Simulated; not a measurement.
Band offsets of MgSe less GaAs at a (10-10) junction, both in the wurtzite type (GaAs and MgSe held in this type, which need not be the stable form) on the lattice of GaAs, plain interfaces, from a 4/4 superlattice relaxed at PBE. Every level ran on that geometry; hybrids on coarser meshes.

Levels used, each named beside its values: PBE (plane waves to 420 eV, PAW); r2SCAN (plane waves to 500 eV, PAW); HSE06 (plane waves to 420 eV, PAW). Geometries and values that name no level are of the first. No spin–orbit coupling; PBE gaps are too small against experiment. Its k-point mesh 8×5×1, Fermi–Dirac width 0.01 eV. HSE06 ran on meshes of its own (5×3×3); its edges and gaps are taken over the mesh and over extra points off it, mostly where PBE has its edges.

| level | valence offset (eV) | conduction offset (eV) | alignment |
|---|---|---|---|
| PBE | -1.49 | – | – |
| r2SCAN | -1.62 | +1.00 | type I |
| HSE06 edges, PBE line-up | … | … | … |

Q: What belongs in the gaps?

A: 
- HSE06 edges, PBE line-up, valence offset (eV): -1.75
- HSE06 edges, PBE line-up, conduction offset (eV): +0.79
- HSE06 edges, PBE line-up, alignment: type I

Against the last row, PBE's valence offset differs by +0.26 eV (PBE less that row).
